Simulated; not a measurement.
Structures of equal composition on the (111) surface of fcc Pd: a pseudomorphic layer of Ru in the host's stacking; a pseudomorphic layer of Ru in the other hollow. The slabs share one bottom face, and each structure is named by its start. These are constructed structures in small cells; real faces may alloy, dewet or reconstruct in larger ones, and not all known structures of the face are among them. Slabs of six Pd planes, about 11 Å thick without the Ru layer, Fermi-Dirac smearing of 0.1 eV. Bottom of the slabs: a bare face, its two planes held. Relaxed from the named starts with such symmetry as they have, on meshes of like density; energies extrapolated to zero smearing; no spin-orbit coupling, no U. Both structures ran without spin, so magnetic order was not tried.

Method: PBE (plane waves to 420 eV, PAW).

Order them by energy per 1x1 cell (lowest first) at the level PBE.

a pseudomorphic layer of Ru in the host's stacking (0.000 eV), a pseudomorphic layer of Ru in the other hollow (0.061 eV)
